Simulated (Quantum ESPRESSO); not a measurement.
A self-consistent single point of MgB4 (Pnma, 20 atoms in the cell) with Quantum ESPRESSO.

Computed with PBEsol, GBRV 1.5 ultrasoft (PBESOL) pseudopotentials (plane waves; Quantum ESPRESSO).

```
CELL_PARAMETERS angstrom
      5.46948     0.00000     0.00000
      0.00000     4.37815     0.00000
      0.00000     0.00000     7.41297
ATOMIC_POSITIONS crystal
  Mg 0.45380 0.75000 0.63907
  Mg 0.54620 0.25000 0.36093
  Mg 0.04620 0.25000 0.13907
  Mg 0.95380 0.75000 0.86093
  B  0.77837 0.75000 0.15271
  B  0.22163 0.25000 0.84729
  B  0.72163 0.25000 0.65271
  B  0.27837 0.75000 0.34729
  B  0.94691 0.75000 0.35260
  B  0.05309 0.25000 0.64740
  B  0.55309 0.25000 0.85260
  B  0.44691 0.75000 0.14740
  B  0.36690 0.94200 0.93716
  B  0.63310 0.05800 0.06284
  B  0.13310 0.05800 0.43716
  B  0.86690 0.94200 0.56284
  B  0.86690 0.55800 0.56284
  B  0.13310 0.44200 0.43716
  B  0.63310 0.44200 0.06284
  B  0.36690 0.55800 0.93716
```

Reference input (self-consistent single point, DFT, PBEsol, plane waves, GBRV 1.5 ultrasoft (PBESOL) pseudopotentials): ecutwfc = 40 Ry; ecutrho = 200 Ry; occupations = smearing; smearing = gauss; degauss = 0.000734986 Ry; potentials = {Mg: mg_pbesol_v1.4.uspp.F.UPF, B: b_pbesol_v1.4.uspp.F.UPF}; K_POINTS = automatic 4 5 3 1 1 1; conv_thr = 1e-09 Ry; mixing_beta = 0.4. This run's input differs from it in these lines:

```diff
@@ -50,3 +50,3 @@
 K_POINTS automatic
-4 5 3  1 1 1
+3 3 2  1 1 1
```

Output, abridged:

```
     Self-consistent Calculation

     iteration #  1     ecut=    40.00 Ry     beta= 0.40

     total energy              =    -602.13544618 Ry
     estimated scf accuracy    <       2.45975340 Ry

     iteration #  2     ecut=    40.00 Ry     beta= 0.40

     total energy              =    -602.36157188 Ry
     estimated scf accuracy    <       0.18348112 Ry

     iteration #  3     ecut=    40.00 Ry     beta= 0.40

     total energy              =    -602.38903548 Ry
     estimated scf accuracy    <       0.01517087 Ry

   [... 6 blocks of this kind left out ...]

     iteration # 10     ecut=    40.00 Ry     beta= 0.40

     total energy              =    -602.39003656 Ry
     estimated scf accuracy    <          1.7E-09 Ry

     iteration # 11     ecut=    40.00 Ry     beta= 0.40
     End of self-consistent calculation

     the Fermi energy is     9.5079 ev

!    total energy              =    -602.39003656 Ry
     estimated scf accuracy    <          1.1E-10 Ry
     smearing contrib. (-TS)   =      -0.00000000 Ry
     internal energy E=F+TS    =    -602.39003656 Ry

     convergence has been achieved in  11 iterations

     Forces acting on atoms (cartesian axes, Ry/au):

     atom    1 type  1   force =    -0.00025761    0.00000000   -0.00213316
     atom    2 type  1   force =     0.00025761   -0.00000000    0.00213316
     atom    3 type  1   force =     0.00025761   -0.00000000   -0.00213316
     atom    4 type  1   force =    -0.00025761    0.00000000    0.00213316
     atom    5 type  2   force =     0.00224753    0.00000000    0.00310821
   [... lines left out ...]

     Total force =     0.016484     Total SCF correction =     0.000010

          total   stress  (Ry/bohr**3)                   (kbar)     P=       -6.05
  -0.00008656   0.00000000   0.00000000          -12.73        0.00        0.00
   0.00000000   0.00000851   0.00000000            0.00        1.25        0.00
   0.00000000   0.00000000  -0.00004527            0.00        0.00       -6.66

   JOB DONE.
```

The run converged in 11 iterations. Against the reference run the free energy goes down by 1.6 meV/atom, the pressure moves little (-0.57 to -0.60 GPa), the largest force goes from 0.095 to 0.123 eV/Å and the gap on the mesh goes from 1.143 to 1.895 eV.

The starting cell comes from a database of computed structures (which also holds hypothetical and non-ambient phases and stackings), without a prior relaxation at this level. Another mesh or the band path of this cell gives a smaller gap, so this value is not converged in the mesh.
